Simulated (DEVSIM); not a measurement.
System: Co/ZrO2/SiO2/n-Si capacitor, at 300 K.

```tsv
layer (left to right)	material	thickness (nm)	Nd (cm⁻³)
1	ZrO2	11.0	-
2	SiO2	1.10	-
3	Si	490	2.8e18
```

Metal gate on the left, work function 5 eV. Fixed charge at the semiconductor interface 8.7e10 cm⁻² (in units of +e); interface traps 1.2e11 cm⁻² eV⁻¹, uniform in energy, neutral level at 0.5 of the gap above the valence band.

The device is made up for the run: typed textbook-type constants, with dimensions and the other settings drawn at random. Values at 300 K.

```tsv
parameter	ZrO2	SiO2	Si
gap (eV)	5.7	9	1.124
affinity (eV)	2.6	0.9	4.05
permittivity	25	3.9	11.7
Nc (cm⁻³)	-	-	2.86e19
Nv (cm⁻³)	-	-	3.1e19
```

DEVSIM, 1D Poisson equation in equilibrium, Boltzmann statistics, complete ionisation; no quantum confinement or tunnelling. Metal contacts follow the ideal Schottky-Mott rule: no Fermi-level pinning, no interface dipoles.

Tabulate band edges, carrier densities and field at 0.0 V on the gate.

Energies count from the Fermi level of the right contact; mesh points crowd at the junctions.

```tsv
x (μm)	Ec (eV)	Ev (eV)	n (cm⁻³)	p (cm⁻³)	field (V/cm)
0.000	2.400	-3.300	< 1e2	< 1e2	-270000
0.001110	2.370	-3.330	< 1e2	< 1e2	-270000
0.002932	2.320	-3.380	< 1e2	< 1e2	-270000
0.006036	2.236	-3.464	< 1e2	< 1e2	-270000
0.009422	2.144	-3.556	< 1e2	< 1e2	-270000
0.01069	2.109	-3.591	< 1e2	< 1e2	-270000
0.01141	3.728	-5.271	< 1e2	< 1e2	-1700000
0.01214	0.458	-0.666	5.9e11	2.0e8	-570000
0.01330	0.395	-0.729	6.7e12	1.7e7	-520000
0.01574	0.281	-0.843	5.4e14	220000	-410000
0.02070	0.130	-0.994	1.9e17	630	-200000
0.03522	0.060	-1.064	2.8e18	< 1e2	-1200
0.06025	0.060	-1.064	2.8e18	< 1e2	≈ 0
0.1111	0.060	-1.064	2.8e18	< 1e2	≈ 0
0.2571	0.060	-1.064	2.8e18	< 1e2	≈ 0
0.3821	0.060	-1.064	2.8e18	< 1e2	≈ 0
0.4436	0.060	-1.064	2.8e18	< 1e2	≈ 0
0.4729	0.060	-1.064	2.8e18	< 1e2	≈ 0
0.4914	0.060	-1.064	2.8e18	< 1e2	≈ 0
0.4975	0.060	-1.064	2.8e18	< 1e2	≈ 0
0.5003	0.060	-1.064	2.8e18	< 1e2	≈ 0
0.5021	0.060	-1.064	2.8e18	< 1e2	≈ 0
```
